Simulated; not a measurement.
The reference is AlRu in the CsCl type structure (space group Pm-3m, No. 221; a = 2.983 Å; relaxed with 0.1 eV smearing).

Structures relaxed with the program, r2SCAN, PAW, cutoff 500 eV, spin-orbit coupling left out.

Base:

Simulated powder pattern, Cu Kα, λ = 1.54184 Å (kinematic, ideal powder, no thermal factors, no anomalous dispersion; the 14 strongest lines at most, above 2 %, up to 2θ = 90°):

```json
[
 {"2θ (°)": "29.95", "I/Imax (%)": "47", "hkl": "(100)"},
 {"2θ (°)": "42.87", "I/Imax (%)": "100", "hkl": "(110)"},
 {"2θ (°)": "53.18", "I/Imax (%)": "12", "hkl": "(111)"},
 {"2θ (°)": "62.24", "I/Imax (%)": "16", "hkl": "(200)"},
 {"2θ (°)": "70.60", "I/Imax (%)": "15", "hkl": "(210)"},
 {"2θ (°)": "78.54", "I/Imax (%)": "32", "hkl": "(211)"}
]
```

After one change:

Simulated powder pattern, Cu Kα, λ = 1.54184 Å (kinematic, ideal powder, no thermal factors, no anomalous dispersion; the 14 strongest lines at most, above 2 %, up to 2θ = 90°):

```csv
2θ (°),I/Imax (%)
30.90,47
44.27,100
54.96,12
64.39,16
73.13,15
81.47,32
```

Problem. Which of these changes matches the shifts?
A) isotropic strain −1.00 %
B) isotropic strain −3.00 %
C) isotropic strain −2.00 %
D) isotropic strain −1.50 %

Solution. B, isotropic strain −3.00 %. Its volume per atom is 12.11 Å³ against 13.27 Å³, and its space group is Pm-3m (No. 221).

Stability against distortions was not tested. The final runs are not spin-polarised.
